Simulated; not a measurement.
An input for (Si)7/(ZnS)7 zinc blende (110) superlattice on Si -1.0%:

Input:
```yaml
crystal:
  lattice:
    - [3.830351821, 0.0, 0.0]
    - [0.0, 5.412676211, 0.0]
    - [0.0, 0.0, 27.188707338]
  atoms:
    - { symbol: Si, position: [0.0, 0.0, 0.0] }
    - { symbol: Si, position: [0.5, 0.25, 0.0] }
    - { symbol: Si, position: [0.5, 0.5, 0.0716497] }
    - { symbol: Si, position: [0.0, 0.75, 0.0716497] }
    - { symbol: Si, position: [0.0, 0.0, 0.1432994] }
    - { symbol: Si, position: [0.5, 0.25, 0.1432994] }
    - { symbol: Si, position: [0.5, 0.5, 0.2149491] }
    - { symbol: Si, position: [0.0, 0.75, 0.2149491] }
    - { symbol: Si, position: [0.0, 0.0, 0.2865988] }
    - { symbol: Si, position: [0.5, 0.25, 0.2865988] }
    - { symbol: Si, position: [0.5, 0.5, 0.3582485] }
    - { symbol: Si, position: [0.0, 0.75, 0.3582485] }
    - { symbol: Si, position: [0.0, 0.0, 0.4298982] }
    - { symbol: Si, position: [0.5, 0.25, 0.4298982] }
    - { symbol: Zn, position: [0.5, 0.5, 0.5013268] }
    - { symbol: S, position: [0.0, 0.75, 0.5013268] }
    - { symbol: Zn, position: [0.0, 0.0, 0.5725342] }
    - { symbol: S, position: [0.5, 0.25, 0.5725342] }
    - { symbol: Zn, position: [0.5, 0.5, 0.6437417] }
    - { symbol: S, position: [0.0, 0.75, 0.6437417] }
    - { symbol: Zn, position: [0.0, 0.0, 0.7149491] }
    - { symbol: S, position: [0.5, 0.25, 0.7149491] }
    - { symbol: Zn, position: [0.5, 0.5, 0.7861565] }
    - { symbol: S, position: [0.0, 0.75, 0.7861565] }
    - { symbol: Zn, position: [0.0, 0.0, 0.857364] }
    - { symbol: S, position: [0.5, 0.25, 0.857364] }
    - { symbol: Zn, position: [0.5, 0.5, 0.9285714] }
    - { symbol: S, position: [0.0, 0.75, 0.9285714] }
basis:
  ecutwfc: 420
  ecutrho_ratio: 4
  xc_grid: 2
kpoints:
  mp_grid: { grid: [6, 5, 1] }
hamiltonian:
  xc: pbe
  dispersion: none
  pseudopotentials: { kind: paw }
scf:
  n_extra_bands: 16
  occupations: { method: fermi_dirac, width: 0.01 }
output:
  forces: true
  stress: true
  eigenstates:
    kpoints:
      - [0, 0, 0]
      - [0, 0, 0.5]
      - [0.5, 0.5, 0]
      - [0.5, 0, 0]
      - [0, 0.5, 0]
    e_range: [-4.0, 6.0]
    localisation: true
relax:
  f_tol: 0.02
  max_steps: 60
  cell: { fix: [a, b, angles], stress_tol: 0.08 }
```

Calculation: PBE (plane waves to 420 eV, PAW). Spin–orbit coupling is left out. Its k-point mesh 6×5×1, Fermi–Dirac width 0.01 eV.

Q: What does the end of the output print (band table and long remarks left out, numbers rounded to eight decimals)?

A: 
```
SCF converged after 5 iterations
Free energy (F): -38459.348720 eV
Harris-Foulkes:  -38459.348720 eV  (|F-HF|=1.46e-10)
Internal energy: -38459.348720 eV  (E = F + TS)
E sigma→0 (E₀):  -38459.348720 eV
Fermi energy:    6.928705 eV
--- Per-component energies (eV) ---
  E_band       = 52.098612
  E_kinetic    = 2229.945722
  E_local      = -39194.884828  (includes V_loc(G=0)·N_el)
  E_nonlocal   = 4859.706367
  E_hartree    = 18316.864027
  E_xc         = -2412.097678
  E_vxc        = -1629.345137  (∫ρ·V_xc dr)
  E_paw        = -24176.099847  (= ΣΔE_a)
  E_vpaw       = -2847.046904  (= ΣTr[D̂ρ^β])
  E_aug_tail   = -0.002415  (compensation charges beyond the density's cutoff)
  E_ewald      = 1917.219932
  E_smearing   = 0.000000  (= −TS)
  E_closure    = 0.000000  (closes the sum)
  Σ components = -38459.348720   (vs F -38459.348720, Δ=0.00e0)
--- Forces (eV/Å), atoms counted from 1 ---
  atom   1  Si     0.00000000    -0.01009039    -0.00913647
  atom   2  Si     0.00000000     0.00043215    -0.00954594
  atom   3  Si     0.00000000     0.00175956     0.00764008
  atom   4  Si     0.00000000    -0.00341466    -0.00819229
  atom   5  Si     0.00000000     0.00381892    -0.00213629
  atom   6  Si    0.00000000    -0.00005593     0.00038974
  atom   7  Si     0.00000000     0.00038972     0.00000000
  atom   8  Si     0.00000000    -0.00297714     0.00000000
  atom   9  Si     0.00000000     0.00381892     0.00213629
  atom  10  Si    0.00000000    -0.00005593    -0.00038974
  atom  11  Si     0.00000000     0.00175956    -0.00764008
  atom  12  Si     0.00000000    -0.00341466     0.00819229
  atom  13  Si     0.00000000    -0.01009039     0.00913647
  atom  14  Si     0.00000000     0.00043215     0.00954594
  atom  15  Zn     0.00000000     0.00536957     0.00102862
  atom  16  S      0.00000000     0.01089712    -0.01533209
  atom  17  Zn     0.00000000    -0.00614750    -0.00144559
  atom  18  S      0.00000000    -0.00502853    -0.00677997
  atom  19  Zn     0.00000000     0.00274919    -0.00096880
  atom  20  S      0.00000000     0.00006831     0.00576464
  atom  21  Zn     0.00000000    -0.00264354     0.00000000
  atom  22  S      0.00000000     0.00451648     0.00000000
  atom  23  Zn     0.00000000     0.00274919     0.00096880
  atom  24  S      0.00000000     0.00006831    -0.00576464
  atom  25  Zn     0.00000000    -0.00614750     0.00144559
  atom  26  S      0.00000000    -0.00502853     0.00677997
  atom  27  Zn     0.00000000     0.00536957    -0.00102862
  atom  28  S      0.00000000     0.01089712     0.01533209
  max |Σ_I F_I| component: 1.14e-6 eV/Å
--- Stress (GPa, compression-positive) ---
        1.551705       0.000000       0.000000
        0.000000       1.336301       0.000000
        0.000000       0.000000      -0.022318
  P = ⅓ Tr σ = 0.9552 GPa (9.552 kbar)
--- Relaxed structure (5 steps of the walk, 5 accepted, 1 SCFs on fresh bases) ---
  F+E_penalty+E_count = -38459.34871975 eV   max|allowed force component| = 1.533e-2 eV/Å   (the final SCF, on the basis selected at the relaxed cell)
  cell:  # Å, volume = 563.5132 Å³
    - [3.83035182, 0.0, 0.0]
    - [0.0, 5.41267621, 0.0]
    - [0.0, 0.0, 27.18024814]
  atoms:
    - { symbol: Si, position: [0.0, -0.01889895, 0.00163734] }
    - { symbol: Si, position: [0.5, 0.22992519, -8.51292810e-5] }
    - { symbol: Si, position: [0.5, 0.46170082, 0.07275096] }
    - { symbol: Si, position: [0.0, 0.71328278, 0.07099183] }
    - { symbol: Si, position: [0.0, -0.03635611, 0.14295112] }
    - { symbol: Si, position: [0.5, 0.21546276, 0.14387517] }
    - { symbol: Si, position: [0.5, 0.46320439, 0.2149491] }
    - { symbol: Si, position: [0.0, 0.71518316, 0.2149491] }
    - { symbol: Si, position: [0.0, -0.03635611, 0.28694708] }
    - { symbol: Si, position: [0.5, 0.21546276, 0.28602303] }
    - { symbol: Si, position: [0.5, 0.46170082, 0.35714724] }
    - { symbol: Si, position: [0.0, 0.71328278, 0.35890637] }
    - { symbol: Si, position: [0.0, -0.01889895, 0.42826086] }
    - { symbol: Si, position: [0.5, 0.22992519, 0.42998333] }
    - { symbol: Zn, position: [0.5, 0.50401756, 0.49767275] }
    - { symbol: S, position: [0.0, 0.77690361, 0.50087037] }
    - { symbol: Zn, position: [0.0, 0.04001989, 0.57238261] }
    - { symbol: S, position: [0.5, 0.28862480, 0.57363975] }
    - { symbol: Zn, position: [0.5, 0.53665335, 0.64425629] }
    - { symbol: S, position: [0.0, 0.78804988, 0.64336448] }
    - { symbol: Zn, position: [0.0, 0.03573806, 0.71494910] }
    - { symbol: S, position: [0.5, 0.28710327, 0.71494910] }
    - { symbol: Zn, position: [0.5, 0.53665335, 0.78564191] }
    - { symbol: S, position: [0.0, 0.78804988, 0.78653372] }
    - { symbol: Zn, position: [0.0, 0.04001989, 0.85751559] }
    - { symbol: S, position: [0.5, 0.28862480, 0.85625845] }
    - { symbol: Zn, position: [0.5, 0.50401756, 0.93222545] }
    - { symbol: S, position: [0.0, 0.77690361, 0.92902783] }
```

Cost: very roughly 7 core-minutes.
